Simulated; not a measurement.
Consider the following.

```yaml
crystal:
  lattice:
    - [4.17472, 0.00000, 0.00000]
    - [0.00000, 4.17472, 0.00000]
    - [2.08736, 2.08736, 2.95198]
  atoms:
    - { symbol: In, position: [0.00000, 0.00000, 0.00000] }
    - { symbol: P, position: [0.75000, 0.25000, 0.50000] }
```

Space group of this cell: F-43m, zinc blende. The cell is taken as given.

The numbers are results of r2SCAN (plane waves, PAW), not measurements.

The current runs along the normal of the first two printed vectors; no spin-orbit coupling. Scaled by the factor s: all lengths (ions clamped). Meshes 10×10×10 and 8×8 across the current in all rows.

```
s     mean pressure (GPa)  band gap (eV)
----  -------------------  -------------
0.98                  4.9           1.39
1.00                  0.1           1.04
1.02                 -3.5              ?
```

Q: Take the slope of the band gap against ln s from the two given rows, extrapolate to s = 1.02, and say what the run there gives.

A: Slope = (1.39 − 1.04) / ln 0.98 = -17.3 eV. The line gives 1.04 + (-17.3) × ln 1.02 = 0.70 eV. The run gives 0.69 eV, on the line within the rounding of the gaps.
